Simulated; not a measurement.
zincblende GaN (F-43m) under hydrostatic pressure

Cell and atoms are relaxed with PBEsol to each stress (compression positive); bands and masses by r2SCAN with spin-orbit coupling, rigid bands (plane waves, PAW).

```
GaN
1.0
    0.00000     2.24906     2.24906
    2.24906     0.00000     2.24906
    2.24906     2.24906     0.00000
Ga N
1 1
Direct
  0.00000   0.00000   0.00000
  0.25000   0.25000   0.25000
```

```csv
stress (GPa),ln(V/V₀) (%),gap (eV),mean mₑ*
-12.00,7.52,1.661,0.149
-8.00,4.71,1.850,0.162
-4.00,2.23,2.016,0.173
0,0,2.166,0.182
4.00,-2.03,2.303,0.191
8.00,-3.90,2.428,0.199
16.00,-7.25,2.653,0.21
```

 Masses are conductivity masses at 300 K in electron masses, harmonic means over x, y and z.

Question: Estimate the bulk modulus from the two loads next to zero.

Answer: B ≈ −Δp/Δln V = 8.00 GPa/4.26 % = 188 GPa (PBEsol), a mean over this interval.

Question: How fast does the gap move on either side of zero load?

Answer: Under tension, (2.016 − 2.166) eV over -4.00 GPa = 37 meV/GPa, or about -6.7 eV per unit ln V; under compression, (2.303 − 2.166) eV over 4.00 GPa = 34 meV/GPa, or about -6.7 eV per unit ln V. The two slopes part by 3 meV/GPa. That fits the whole table, where the gap moves less per GPa the more the crystal is compressed; per unit ln V the two sides are nearly alike.

Masses are those of dilute carriers in rigid bands with one relaxation time, without polarons. Third decimals of gaps are kept for the arithmetic. Every relaxation keeps the zincblende phase (space group F-43m under this load), so a transition, a distortion that breaks the symmetry or fracture can't show.

GaN (F-43m) is not the form stable at room temperature and pressure; it is a metastable, high-pressure, high- or low-temperature or hypothetical form.
